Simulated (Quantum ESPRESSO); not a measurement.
Short convergence ladders for the (001) slab of Tl (cut from a parent of space group no. 194; 2 atoms in the cell)

```xyz
2
Lattice="3.4496 0.0000 0.0000 -1.7248 2.9875 0.0000 0.0000 0.0000 16.7517" Properties=species:S:1:pos:R:3 pbc="T T T"
Tl     1.7248     0.9958     9.7517
Tl     0.0000     1.9916     7.0000
```

Base method: PBE, PseudoDojo standard norm-conserving (PBE) pseudopotentials (plane waves; Quantum ESPRESSO).

Base settings: ecutwfc = 65 Ry; occupations = smearing; smearing = gaussian; degauss = 0.0073499 Ry; mixing_mode = local-TF; potentials = {Tl: Tl.upf}; K_POINTS = automatic 5 5 1 0 0 0; conv_thr = 1e-10 Ry; mixing_beta = 0.3.

The count of work is k-points × plane waves × bands × iterations; it is no time. Core times come from one kind of shared machine, to one figure; runs under 30 s give none.

**The vacuum**

All rows have a single k-point along the surface normal. At thin vacuum the slabs couple and the bands disperse along that axis, so those rows mix the missing k-point sampling with the interaction between slabs; their signs and sizes aren't a binding curve.

The mesh stays at the base's, so the ladder's end is converged at best in this setting alone.

Only quantities that move along the ladder and can be compared are tabulated.

| vacuum between outermost atoms (Å) | free energy less the last step's (meV/atom) | largest difference of a force vector from the last step's (eV/Å) | count of work / last |
|---|---|---|---|
| 3.0 | 114.67 | 0.094 | 0.095 |
| 4.0 | -19.91 | 0.153 | 0.14 |
| 5.0 | -55.35 | 0.064 | 0.15 |
| 6.0 | -35.17 | 0.050 | 0.16 |
| 7.0 | -16.13 | 0.025 | 0.19 |
| 8.0 | -6.50 | 0.011 | 0.25 |
| 10.0 | -0.83 | 0.002 | 0.29 |
| 12.0 | -0.08 | 0.001 | 0.32 |
| 14.0 | 0.00 | 0.001 | 0.36 |
| 20.0 | 0.01 | 0.000 | 0.58 |
| 30.0 | 0.00 | 0.000 | 1.0 |

Smallest vacuum between outermost atoms (Å) that holds the free energy within 1 meV/atom of the last step, with all finer ones: 10.0, at 0.29 of the last step's count of work; the step before is off by 6.5 meV/atom.

Smallest vacuum between outermost atoms (Å) that holds the forces within 0.02 eV/Å of the last step, with all finer ones: 8.0, at 0.25 of the last step's count of work; the step before is off by 0.025 eV/Å.

**The k-point mesh**

Only quantities that move along the ladder and can be compared are tabulated.

| K_POINTS | free energy less the last step's (meV/atom) | largest difference of a force vector from the last step's (eV/Å) | count of work / last | core time / last (rough) |
|---|---|---|---|---|
| automatic 2 2 1 0 0 0 | -317.31 | 0.641 | 0.019 | – |
| automatic 3 3 1 0 0 0 | 553.99 | 1.155 | 0.030 | – |
| automatic 4 4 1 0 0 0 | 48.49 | 0.078 | 0.030 | – |
| automatic 5 5 1 0 0 0 | -65.76 | 0.153 | 0.045 | – |
| automatic 7 7 1 0 0 0 | 45.33 | 0.006 | 0.084 | 0.1 |
| automatic 9 9 1 0 0 0 | -5.86 | 0.035 | 0.13 | 0.2 |
| automatic 13 13 1 0 0 0 | 5.03 | 0.029 | 0.19 | 0.2 |
| automatic 18 18 1 0 0 0 | -1.68 | 0.013 | 0.33 | 0.4 |
| automatic 24 24 1 0 0 0 | -0.22 | 0.001 | 0.76 | 0.9 |
| automatic 28 28 1 0 0 0 | 0.00 | 0.000 | 1.0 | 1 |

Coarsest K_POINTS that holds the forces within 0.005 eV/Å of the last step, with all finer ones: automatic 24 24 1 0 0 0; the step before is off by 0.013 eV/Å.

Coarsest K_POINTS that holds the free energy within 2 meV/atom of the last step, with all finer ones: automatic 18 18 1 0 0 0, at 0.33 of the last step's count of work and about 0.4 of the last step's time; the step before is off by 5.0 meV/atom.

**The plane-wave cutoff**

The mesh stays at the base's, so the ladder's end is converged at best in this setting alone.

Only quantities that move along the ladder and can be compared are tabulated.

```csv
ecutwfc,free energy less the last step's (meV/atom),largest difference of a force vector from the last step's (eV/Å),count of work / last,core time / last (rough)
32 Ry,3480.66,0.036,0.14,–
39 Ry,528.31,0.013,0.21,–
46 Ry,49.94,0.001,0.24,–
55 Ry,1.39,0.000,0.33,–
65 Ry,0.59,0.001,0.40,–
78 Ry,0.37,0.001,0.46,0.4
98 Ry,0.19,0.000,0.65,0.7
130 Ry,0.00,0.000,1.0,1
```

Coarsest ecutwfc that holds the forces within 0.02 eV/Å of the last step, with all finer ones: 39 Ry, at 0.21 of the last step's count of work; the step before is off by 0.036 eV/Å.

Coarsest ecutwfc that holds the free energy within 1 meV/atom of the last step, with all finer ones: 65 Ry, at 0.40 of the last step's count of work; the step before is off by 1.4 meV/atom.

On the base run: the starting cell has typed, rounded lattice constants, without a prior relaxation at this level. The slab is cut from that crystal, and its faces are unrelaxed. Its lattice was rescaled by up to half a per cent. Without a gap this mesh is coarse (it stands for a supercell whose shortest in-plane vector is 17 Å).
